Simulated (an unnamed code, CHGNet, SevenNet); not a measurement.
**BeSO₄ (I-4, No. 82): lattice constant a by level of theory**

No measured value is used here.

| level (code) | value (Å) |
|---|---|
| CHGNet 0.3.0 | 4.548 |
| CHGNet-r²SCAN | 4.457 |
| SevenNet-l3i5 | 4.630 |
| LDA (unnamed code) | 4.430 |
| PBE (unnamed code) | 4.606 |
| PBEsol (unnamed code) | ? |
| PBE-D3(BJ) (unnamed code) | 4.484 |
| PBE-D4 (unnamed code) | ? |
| r²SCAN (unnamed code) | ? |
| r²SCAN-D4 (unnamed code) | 4.440 |
| r²SCAN+rVV10 (unnamed code) | 4.422 |

**Question.** Some entries are withheld; supply them.

**Answer.** 
- PBEsol (unnamed code), value (Å): 4.535
- PBE-D4 (unnamed code), value (Å): 4.469
- r²SCAN (unnamed code), value (Å): 4.493

The unnamed code's density-functional and Hartree–Fock values are scalar-relativistic unless marked +SOC, with PAW data made under PBE.

Machine-learned potentials (CHGNet 0.3.0, CHGNet-r²SCAN, SevenNet-l3i5) are trained on DFT data: a solid inside that data is no test of them.
